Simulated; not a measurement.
Consider the formation energy of the neutral V_B in TiB2 (P6/mmm). Reaction: 27 TiB2 (P6/mmm) → cell A + B (R-3m).

Cell A: a supercell of 81 sites of TiB2 (P6/mmm) with one empty B site amid 3 B; an odd number of electrons; spin state with PBE: no moments, k-point mesh 3×3×3.
```xyz
80
Lattice="9.0959 0.0000 0.0000 -4.5479 7.8772 0.0000 0.0000 0.0000 9.6740" Properties=species:S:1:pos:R:3 pbc="T T T"
Ti    -0.0026     0.0015     0.0000
B      0.0012     1.7512     1.6141
B      1.5172     0.8767     1.6183
Ti    -0.0005     0.0003     3.2307
B     -0.0011     1.7498     4.8370
B      1.5215     0.8797     4.8370
Ti    -0.0005     0.0003     6.4433
B      0.0012     1.7512     8.0599
B      1.5172     0.8767     8.0557
Ti    -1.5160     2.6227     0.0000
B     -1.5160     4.3745     1.6140
B      0.0018     3.5013     1.6183
Ti    -1.5160     2.6252     3.2307
B     -1.5160     4.3747     4.8370
B      0.0066     3.5035     4.8370
Ti    -1.5160     2.6252     6.4433
B     -1.5160     4.3745     8.0599
B      0.0018     3.5013     8.0557
Ti    -3.0362     5.2491     0.0000
B     -3.0334     7.0029     1.6140
B     -1.5160     6.1267     1.6170
Ti    -3.0358     5.2493     3.2347
B     -3.0333     7.0028     4.8370
B     -1.5160     6.1267     4.8370
Ti    -3.0358     5.2493     6.4392
B     -3.0334     7.0029     8.0599
B     -1.5160     6.1267     8.0570
Ti     3.0320     0.0049     0.0000
B      3.0320     1.7484     1.6161
B      4.5467     0.8767     1.6183
Ti     3.0320     0.0044     3.2347
B      3.0320     1.7011     4.8370
B      4.5424     0.8797     4.8370
Ti     3.0320     0.0044     6.4392
B      3.0320     1.7484     8.0579
B      4.5467     0.8767     8.0557
Ti     1.5266     2.6319     0.0000
B      1.5142     4.3773     1.6161
B      3.0320     3.5010     1.6515
Ti     1.5163     2.6259     3.2390
B      1.4732     4.4009     4.8370
Ti     1.5163     2.6259     6.4350
B      1.5142     4.3773     8.0579
B      3.0320     3.5010     8.0225
Ti     0.0042     5.2491     0.0000
B      0.0015     7.0029     1.6140
B      1.5166     6.1250     1.6183
Ti     0.0038     5.2493     3.2347
B      0.0014     7.0028     4.8370
B      1.5171     6.1198     4.8370
Ti     0.0038     5.2493     6.4392
B      0.0015     7.0029     8.0599
B      1.5166     6.1250     8.0557
Ti     6.0665     0.0015     0.0000
B      6.0627     1.7512     1.6141
B      7.5799     0.8752     1.6142
Ti     6.0644     0.0003     3.2307
B      6.0650     1.7498     4.8370
B      7.5799     0.8752     4.8370
Ti     6.0644     0.0003     6.4433
B      6.0627     1.7512     8.0599
B      7.5799     0.8753     8.0598
Ti     4.5373     2.6319     0.0000
B      4.5497     4.3773     1.6161
B      6.0621     3.5013     1.6183
Ti     4.5476     2.6259     3.2390
B      4.5907     4.4009     4.8370
B      6.0573     3.5035     4.8370
Ti     4.5476     2.6259     6.4350
B      4.5497     4.3773     8.0579
B      6.0621     3.5013     8.0557
Ti     3.0320     5.2392     0.0000
B      3.0320     7.0006     1.6141
B      4.5473     6.1250     1.6183
Ti     3.0320     5.2511     3.2390
B      3.0320     7.0033     4.8370
B      4.5468     6.1198     4.8370
Ti     3.0320     5.2511     6.4350
B      3.0320     7.0006     8.0599
B      4.5473     6.1250     8.0557
```

Reference: B (R-3m), 12 atoms in the cell, k-point mesh 8×8×8 on the run's own vectors. Conventional cell: a = 4.8986 Å, b = 4.8986 Å, c = 12.5463 Å, α = 90.00°, β = 90.00°, γ = 120.00°.

Reference: TiB2 (P6/mmm), 81 atoms in the cell, the relaxed perfect crystal repeated, atoms not moved again; spin state with PBE: run without spin, k-point mesh 3×3×3 on the run's own vectors.

All numbers come from an electronic-structure code, plane waves with PAW, the program's default PAW set, cutoff 420 eV, 500 eV for r2SCAN. The structures are at rest with PBE, within the held lattices; other levels are single points on them. Neutral cells; Fermi-Dirac smearing of at most 0.05 eV in the solids, energies taken to zero width. The lattices are those relaxed with PBE, so at other levels the solids can be strained, which adds to the spread. Larger cells are relaxed from a start prepared with the learned potential CHGNet, on a coarser mesh till forces fall under 0.03 eV/Å, which some starts already meet. A dispersion term (D3(BJ), or D4 for r2SCAN) was computed beside these levels and is taken off wherever the name lacks it. Nuclei at rest; no vibrational terms. The structures are the rest points that the relaxations reached, not proven lowest. No correction for cell size. Mesh and cell size may move defect energies by 0.1 eV or more. The value holds for the reservoirs listed; other chemical potentials shift it. Cell A has symmetry P-6m2 within 0.02 Å and got no random move, so less symmetric positions, which may lie lower, weren't tried.

Problem. What is the computed value (r2SCAN)?

Solution. 3.44 eV, for 27 TiB2 (P6/mmm) → cell A + B (R-3m).

Problem. What do the other levels give, and how wide is the spread?

Solution. 
| Level | value (eV) | less r2SCAN |
|---|---|---|
| PBE | 3.34 | -0.10 |

The levels shown span 0.10 eV, from PBE (3.34) to r2SCAN (3.44).
